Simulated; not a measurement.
The parent structure is ZnSiP₂ in the chalcopyrite structure (space group I-42d, No. 122; a = 5.3064 Å, c = 10.3798 Å). Axes: x, y, z lie along a, b, c of the conventional cell.

Computed with LDA, spin-orbit coupling left out.

Before the change:

The valence-band top at Γ is 0.00, -0.11, -0.11 eV and the band gap comes out as 1.11 eV.

Perturbation: tensor shear ε_xz = +2.00 % (engineering shear γ = 0.0400), atoms relaxed at fixed cell.

Question: How does this affect the valence-band top at Γ?

Answer: The valence-band top at Γ (three highest levels, from the VBM) changes from 0.00, -0.11, -0.11 eV to 0.00, -0.26, -0.37 eV.

Question: Predict the new band gap.

Answer: The band gap shrinks by 0.17 eV, from 1.11 eV to 0.94 eV.

The cells carry an imposed strain or load. No phonon test of stability was made.
